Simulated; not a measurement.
The reference is ZrO2 in the fluorite structure (space group Fm-3m, No. 225; a = 5.116 Å).

Level of theory: plane-wave PAW DFT at the PBE level (unnamed code 420 eV), scalar-relativistic without spin-orbit coupling.

For the base:

```
Item                            Result
-----------------------------  -------
Smallest direct gap            3.75 eV
Shortest interatomic distance  2.215 Å
```

Modification: a hydrostatic pressure of 4.5 GPa.

### Question
How does this affect the mean gap deformation potential ΔEg/Δln V (Eg being the fundamental, indirect gap), smallest direct gap and shortest interatomic distance?

### Answer
The mean gap deformation potential ΔEg/Δln V amounts to -2.8 eV for the indirect gap (valence band top at X, conduction band bottom at Γ); the smallest direct gap goes up by 0.066 eV (3.75 eV → 3.81 eV); the shortest interatomic distance drops by 0.013 Å (2.215 Å → 2.202 Å).

Load acts through the strain it causes; cell and atoms are relaxed under it. Whether these cells are dynamically stable was not tested. This is not the structure that ZrO2 has at room temperature and ambient pressure.
